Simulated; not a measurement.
We consider wurtzite ZnTe (metastable phase), described by PBEsol (plane waves, PAW).

Run with plane-wave cutoff 520 eV, 12×12×6 k mesh (along the axes of the cell as run), Fermi–Dirac smearing 0.01 eV, scalar-relativistic PAW data made under PBE.

Shape and atoms are relaxed at each volume.

The direct gap at Γ against volume; x = 100 ln(V/27.904 Å³). One gap is withheld.

```
V (Å³/atom)      x  gap (eV)
-----------  -----  --------
26.788       -4.08         ?
27.346       -2.02     1.367
27.904        0.00     1.272
28.462        1.98     1.177
29.020        3.92     1.090
```

Question: Fit a straight line to the rows shown, give the volume deformation potential and predict the withheld gap.

Answer: Means of the 4 rows: x̄ = 0.970, ȳ = 1.2265 eV. Σ(x − x̄)(y − ȳ) = -0.9169 and Σ(x − x̄)² = 19.604, so the slope is -0.0468 eV per unit of x, and dE_g/d ln V = -4.7 eV. At x = -4.08: 1.2265 + (-0.0468) × (-4.08 − (0.970)) = 1.463 eV. The run gives 1.467 eV, 0.004 eV above the line.

Spin–orbit coupling is not included; with these elements it can move the gap by several tenths of an eV or more.

The program is a first-principles code.
